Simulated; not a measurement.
```
CELL_PARAMETERS angstrom
     -0.02465     2.80584     2.85019
      2.80584    -0.02465     2.85019
      2.78119     2.78119     0.00000
ATOMIC_POSITIONS crystal
  Ga 0.99877 0.99877 0.00123
  As 0.25123 0.25123 0.24877
```

These are PBEsol with spin-orbit coupling, rigid bands (plane waves, PAW) values and carry that method's errors. Condition of this run: uniaxial stress along [110] of 2 GPa (compression positive) (the target of the relaxation). Cell: cell and atoms relaxed with PBEsol, then loaded as said.

Problem. Predict the hole conductivity mass (n e² τ/σ) at 300 K, from the diagonal elements of the conductivity tensor along the cubic axes x, y and z. Is it isotropic in the xy plane?

Solution. 0.188 (x), 0.188 (y), 0.41 (z) mₑ. The equal x and y values don't mean isotropy in the plane: the tensor's xy element is positive and nearly as large as xx, so holes are far lighter along the stress axis [110] than perpendicular to it in the xy plane.

Problem. And the band gap?

Solution. 0.31 eV at this level; semilocal functionals usually fall short of the measured gap.

Rigid bands, one relaxation time for all states, no polarons.
